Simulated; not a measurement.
Response to strain in TlBiS2

Take TlBiS$_{2}$ (space group R-3m, No. 166; a = 4.0853 Å, c = 21.6959 Å (hexagonal axes)) as the base. Axes: x lies along a and z along c of the hexagonal cell.

Strains are applied to the cell and any free atomic positions relax.

Method: PBEsol (PAW; 420 eV plane waves; scalar-relativistic without spin-orbit coupling).

Notes on the quantities. energy relative to the base: free energy F.

| uniaxial strain ε_xx (%) | energy relative to the base (meV/atom) |
|---|---|
| 0 | 0.0 |
| 0.6 | 0.3 |
| 1.2 | 1.0 |
| 1.8 | ? |
| 2.4 | 3.9 |
| 3 | 6.1 |

Task: Fit ΔE = Aε² + Bε³ (ε in %) to the rows shown and predict the withheld row.

Result: Least squares on the printed values gives A = 0.695 and B = -0.0062 meV/atom (largest residual 0.1 meV/atom); this predicts 2.2 meV/atom, and the run gives 2.2 meV/atom, in agreement.

Whether these cells are dynamically stable was not tested.
